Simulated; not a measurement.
Step 5 of the relaxation of Ir on the fourfold (tetrahedral) Ga site in beta Ga2O3, charge +1: positions (Å) and forces (eV/Å). These are PBE, PAW (plane waves to 420 eV) values and carry that method's errors. 2×2×2 shifted k-points, spin-polarised from a moment of 1 μB. The relaxation began from host sites, with small random moves. Other starts of this defect can end lower.

```
120
Lattice="12.4550 0.0000 0.0019 0.0000 9.2503 0.0000 -2.7845 0.0000 11.4200" Properties=species:S:1:pos:R:3:forces:R:3 pbc="T T T"
Ir     0.2273     0.0090     4.5993   -0.1108   -0.0928   -0.1041
Ga     1.5489     1.5514     1.7301    0.0312   -0.1018    0.0259
Ga     3.3874    -0.0200     3.8704    0.0047    0.0185   -0.0853
Ga     4.8355     1.5401     1.1673   -0.0177   -0.0015   -0.0041
Ga     6.2477     1.5475     4.5471    0.0212   -0.0027   -0.0150
Ga     7.7696     0.0016     1.7857    0.0051    0.0050    0.0005
Ga     9.4899     1.5362     3.9338    0.0074    0.0611   -0.0578
Ga    11.0573    -0.0210     1.1752    0.0209    0.0908   -0.0430
O     -1.0087     1.5548     4.4179    0.1182   -0.3281    0.0658
O      1.9016    -0.0102     0.5980    0.0048    0.0260   -0.0448
O      1.3733    -0.0982     3.0860    0.0727   -0.0347   -0.2666
O      3.4512     1.5141     2.4793    0.0305    0.0008    0.0309
O      2.8828     1.4865     5.0617   -0.0576   -0.0030    0.0345
O      5.8280    -0.0001     1.4689   -0.0009    0.0080    0.0098
O      5.2697    -0.0081     4.2478   -0.0124   -0.0024    0.0154
O      8.1148     1.5455     0.6289   -0.0028    0.0014   -0.0067
O      7.6030     1.5397     3.2291   -0.0130    0.0105   -0.0050
O      9.6936     0.0047     2.4926   -0.0472    0.0066    0.0534
O      9.1905     0.0028     5.0967   -0.0560   -0.0702   -0.0148
O     12.0538     1.5275     1.5101   -0.0656   -0.0147    0.0180
Ga    -1.4055    -0.0021    10.2404    0.0240    0.0014    0.0034
Ga     0.1002     1.6523     7.6276   -0.0363   -0.1447   -0.1283
Ga     1.9154     0.0107     9.6323   -0.0402    0.0181   -0.0067
Ga     3.4024     1.5378     6.8745   -0.0299    0.0127    0.0051
Ga     4.8526     1.5455    10.2518   -0.0172   -0.0107    0.0144
Ga     6.3614     0.0005     7.5043    0.0070   -0.0035    0.0052
Ga     8.1156     1.5414     9.6288    0.0112   -0.0122   -0.0010
Ga     9.6542     0.0223     6.8954    0.0853    0.0625    0.0321
O     -2.3933     1.5446     9.9703   -0.0338   -0.0096    0.0197
O      0.4024     0.0838     6.4452   -0.0649    0.1375    0.3913
O     -0.0261     0.0135     8.9491    0.0009   -0.0254    0.0507
O      2.0490     1.5518     8.2073    0.0586    0.0306    0.0110
O      1.5588     1.5524    10.7978    0.0153   -0.0052    0.0207
O      4.4107     0.0017     7.1545    0.0200   -0.0014   -0.0087
O      3.8504     0.0060     9.9535    0.0331    0.0058    0.0097
O      6.7173     1.5423     6.3377    0.0052    0.0092    0.0063
O      6.2026     1.5409     8.9275    0.0023    0.0109   -0.0053
O      8.2883     0.0036     8.2010   -0.0272    0.0075    0.0092
O      7.7814    -0.0009    10.7997   -0.0003   -0.0042    0.0231
O     10.6387     1.5763     7.2236   -0.0789   -0.0079   -0.0234
Ga     0.0487     3.1049     4.5720   -0.0105    0.0541    0.1000
Ga     1.5317     4.6114     1.7988    0.0040    0.0076   -0.0149
Ga     3.2842     3.0713     3.9173   -0.0210    0.0141   -0.0467
Ga     4.8275     4.6206     1.1837   -0.0109    0.0125    0.0083
Ga     6.2259     4.6180     4.5346   -0.0147   -0.0164   -0.0010
Ga     7.7689     3.0854     1.7973    0.0005   -0.0130    0.0142
Ga     9.5319     4.6337     3.9189   -0.0103   -0.0526   -0.0193
Ga    11.0487     3.0675     1.1827    0.0103   -0.0012   -0.0451
O     -0.9688     4.6279     4.2478    0.0210   -0.0111    0.0138
O      1.8928     3.0872     0.6168    0.0003    0.0275   -0.0306
O      1.3693     3.0488     3.2224    0.0228    0.0226   -0.0033
O      3.4537     4.6035     2.4900   -0.0055    0.0149    0.0120
O      2.9176     4.6173     5.0850    0.0132    0.0097   -0.0122
O      5.8248     3.0798     1.4763   -0.0034    0.0055    0.0099
O      5.2183     3.0701     4.2512    0.0083   -0.0030    0.0109
O      8.1197     4.6223     0.6287    0.0100   -0.0059    0.0014
O      7.6023     4.6225     3.2296    0.0091    0.0077    0.0079
O      9.6966     3.0701     2.5103    0.0094    0.0060    0.0187
O      9.1722     3.0955     5.0929    0.0440   -0.0126   -0.0057
O     12.0523     4.6129     1.4580   -0.0292    0.0063    0.0117
Ga    -1.4137     3.0903    10.2559    0.0403   -0.0016   -0.0080
Ga     0.1446     4.6619     7.5087    0.0021    0.0000   -0.0273
Ga     1.9274     3.1015     9.6489   -0.0400   -0.0214   -0.0088
Ga     3.4112     4.6265     6.8814    0.0215   -0.0167    0.0053
Ga     4.8519     4.6304    10.2543    0.0017    0.0260    0.0021
Ga     6.3549     3.0845     7.5024   -0.0016   -0.0078    0.0025
Ga     8.1082     4.6209     9.6237    0.0263   -0.0185   -0.0024
Ga     9.6371     3.1115     6.8927    0.0354   -0.0381    0.0122
O     -2.4003     4.6228     9.9434   -0.0317    0.0117    0.0026
O      0.5210     3.1193     6.3701   -0.0431   -0.0217   -0.0696
O     -0.0250     3.1208     8.9659    0.0189    0.0060    0.0472
O      2.0609     4.6452     8.2126   -0.0098    0.0101   -0.0084
O      1.5706     4.6333    10.8085   -0.0048   -0.0015   -0.0054
O      4.4049     3.0766     7.1527   -0.0105   -0.0143   -0.0110
O      3.8575     3.0887     9.9556    0.0095    0.0066   -0.0023
O      6.7056     4.6249     6.3294    0.0025   -0.0074   -0.0183
O      6.1979     4.6265     8.9237   -0.0147   -0.0006   -0.0077
O      8.2738     3.0916     8.2030    0.0049    0.0189    0.0068
O      7.7787     3.0771    10.8074   -0.0011   -0.0004    0.0009
O     10.6582     4.6459     7.1731   -0.0198   -0.0010    0.0052
Ga     0.0477     6.1584     4.5300   -0.0734    0.0527    0.0246
Ga     1.5547     7.6564     1.7123   -0.0687    0.1010    0.0624
Ga     3.2915     6.1550     3.9080    0.0205   -0.0289   -0.0252
Ga     4.8462     7.7044     1.1633   -0.0138    0.0009   -0.0128
Ga     6.2588     7.6908     4.5421    0.0099    0.0009   -0.0124
Ga     7.7704     6.1619     1.7914   -0.0193    0.0200    0.0140
Ga     9.5133     7.7285     3.9010   -0.0359    0.0195    0.0144
Ga    11.0380     6.1489     1.1584    0.0373    0.0023   -0.0018
O     -0.9455     7.7143     4.1081    0.2083    0.2571    0.0046
O      1.9060     6.1323     0.5973    0.0134   -0.0465   -0.0192
O      1.3919     6.1459     3.2031   -0.0197   -0.0139    0.0016
O      3.4735     7.7021     2.4757    0.0233   -0.0221    0.0195
O      2.8894     7.7350     5.0657   -0.0838    0.0191    0.0042
O      5.8281     6.1614     1.4724    0.0137   -0.0206    0.0065
O      5.2255     6.1669     4.2494   -0.0016    0.0149    0.0058
O      8.1158     7.7093     0.6267    0.0001   -0.0091   -0.0070
O      7.6108     7.7088     3.2216   -0.0181   -0.0156    0.0019
O      9.6890     6.1597     2.4884    0.0189    0.0096    0.0078
O      9.2084     6.1892     5.0778    0.0432    0.0223   -0.0169
O     12.0580     7.6836     1.4049    0.0355   -0.0724    0.0074
Ga    -1.4094     6.1568    10.2377    0.0373    0.0025    0.0095
Ga     0.1135     7.6787     7.6012    0.0177    0.1177   -0.0052
Ga     1.9263     6.1695     9.6461   -0.0236   -0.0062   -0.0253
Ga     3.4126     7.7109     6.8702    0.0023   -0.0105    0.0365
Ga     4.8536     7.7172    10.2507   -0.0076   -0.0016   -0.0077
Ga     6.3608     6.1674     7.5002    0.0046    0.0074    0.0002
Ga     8.1173     7.7077     9.6222    0.0226    0.0014    0.0159
Ga     9.6502     6.1846     6.8819    0.0071    0.0317    0.0642
O     -2.3874     7.7026     9.9433   -0.0265   -0.0052   -0.0411
O      0.4854     6.2135     6.3359   -0.0106   -0.0165   -0.0716
O     -0.0205     6.1684     8.9435   -0.0111    0.0014    0.0295
O      2.0481     7.7304     8.1908    0.0267   -0.0272    0.0058
O      1.5648     7.7132    10.7931    0.0081   -0.0086    0.0135
O      4.4110     6.1717     7.1530   -0.0093    0.0234   -0.0016
O      3.8576     6.1750     9.9532    0.0273   -0.0175    0.0089
O      6.7198     7.7085     6.3352   -0.0062   -0.0128    0.0008
O      6.2034     7.7137     8.9248   -0.0014    0.0041   -0.0093
O      8.2842     6.1731     8.1920    0.0124   -0.0085   -0.0303
O      7.7656     6.1593    10.7866   -0.0152    0.0025   -0.0058
O     10.6646     7.7277     7.1671   -0.0443   -0.0178   -0.0461
```

The cell's energy here lies 0.43 eV above the relaxed end, reached after 15 steps.
